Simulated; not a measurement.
**V4GaS8: pressure series**

The parent structure is V$_{4}$GaS$_{8}$ (space group F-43m, No. 216; a = 9.508 Å).

Cell and atoms are relaxed at each pressure.

Level of theory: PBEsol (PAW, spin-orbit coupling left out).

```json
[
 {"P (GPa)": "-1.99", "V (Å³/atom)": "16.928"},
 {"P (GPa)": "-0.99", "V (Å³/atom)": "16.723"},
 {"P (GPa)": "0.29", "V (Å³/atom)": "16.479"},
 {"P (GPa)": "0.68", "V (Å³/atom)": "16.408"},
 {"P (GPa)": "1.50", "V (Å³/atom)": "16.270"},
 {"P (GPa)": "2.99", "V (Å³/atom)": "16.029"},
 {"P (GPa)": "4.98", "V (Å³/atom)": "15.738"},
 {"P (GPa)": "7.50", "V (Å³/atom)": "15.409"},
 {"P (GPa)": "9.98", "V (Å³/atom)": "15.118"}
]
```

Task: Fit a third-order Birch–Murnaghan equation of state.

Result: Least squares on P(V) = (3B₀/2)[(V₀/V)^(7/3) − (V₀/V)^(5/3)]·[1 + (3/4)(B₀′ − 4)((V₀/V)^(2/3) − 1)] gives V₀ = 16.53 Å³/atom, B₀ = 90 GPa and B₀′ = 4.9.

Load acts through the strain it causes; cell and atoms are relaxed under it. No phonon test of stability was made. Competing high-pressure phases were not computed. Starting moments died away, wholly or in part, for the base; another magnetic solution may exist. The final runs are not spin-polarised. An odd electron count without spin: V4GaS8.
